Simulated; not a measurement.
Base system: HfB2 (space group P6/mmm, No. 191; relaxed with 0.1 eV smearing).

```
CELL_PARAMETERS angstrom
      3.12780     0.00000     0.00000
     -1.56390     2.70875     0.00000
      0.00000     0.00000     3.44608
ATOMIC_POSITIONS crystal
  Hf 0.00000 0.00000 0.00000
  B  0.66667 0.33333 0.50000
  B  0.33333 0.66667 0.50000
```

Cartesian axes are those of the cell as printed.

Calculations: DFT with PBEsol, PAW potentials and a 420 eV plane-wave cutoff, scalar-relativistic without spin-orbit coupling.

For the base:

- Pressure = 0.0 GPa
- Shortest interatomic distance = 1.806 Å

One thing is altered: tensor shear ε_xz = +0.29 % (engineering shear γ = 0.0058), atoms relaxed at fixed cell.

**Question.** Predict the new pressure.

**Answer.** The pressure (mean of the normal stresses, compression positive) stays 0.0 GPa.

**Question.** What happens to the energy relative to the base?

**Answer.** The energy is nearly the same.

**Question.** Estimate the effect on the shortest interatomic distance.

**Answer.** The shortest interatomic distance remains 1.806 Å.

Only the altered cell carries an imposed strain; the base is relaxed. Whether either cell is dynamically stable was not tested. The final runs are not spin-polarised.
